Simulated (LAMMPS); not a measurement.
Size series of Si (diamond structure), shape film, heated in steps at 2.5e+12 K/s, fast enough to overshoot.

Level of theory: classical MD, pair style sw, file Si.sw, run in LAMMPS.

```csv
atoms,melting temperature
648,about 1750 K (steps of 51 K)
1080,about 1900 K (steps of 51 K)
1656,about 1950 K (steps of 51 K)
```
